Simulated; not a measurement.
**ZrO2 under a change: biaxial strain +2.07 %, plane normal [001], relaxed out of plane**

Start from ZrO2 (space group Pca2_1, No. 29; a = 5.2566 Å, b = 5.0501 Å, c = 5.0704 Å). Axes: x, y, z lie along a, b, c of the conventional cell.

One thing is altered: biaxial strain +2.07 %, plane normal [001], relaxed out of plane (Cartesian); in-plane vectors clamped, the third vector and the atoms free.

Calculations: PBEsol (plane waves to 420 eV, PAW, no spin-orbit coupling). Settings: 5×5×5 k-points, 0.05 eV Fermi–Dirac smearing.

| quantity | base | changed | shift |
|---|---|---|---|
| volume per atom | 11.22 Å³ | 11.54 Å³ | +0.325 Å³ |
| space group | Pca2_1 (No. 29) | Pca2_1 (No. 29) | – |
| shortest interatomic distance | 2.035 Å | 2.052 Å | +0.017 Å |
| energy relative to the base (free energy F) | 0 meV/atom | +12 meV/atom | +12 meV/atom |
| pressure (mean of the normal stresses, compression positive) | -0.01 GPa | -5.40 GPa | -5.396 GPa |
| band gap | 3.86 eV | 3.86 eV | -0.008 eV |
| gap character | indirect, Γ → Y | indirect, Γ → k = (0.400, 0.200, 0.400) in the run's primitive reciprocal basis | – |
| width of the top valence band | 0.83 eV | 0.82 eV | -0.01 eV |
| valence-band top at Γ (three highest levels, from the VBM) | 0.00, -0.11, -0.25 eV | 0.00, -0.16, -0.25 eV | – |
| out-of-plane strain | – | -1.23 % | – |
| ratio −ε⊥/ε∥ | – | 0.60 | – |
| mean in-plane stress (compression positive) | – | -8.1 GPa | – |

Semilocal Kohn–Sham gaps tend to fall short of experiment. Whether these cells are dynamically stable was not tested. This is not the structure that ZrO2 has at room temperature and ambient pressure.

The program is a code for electronic structure.
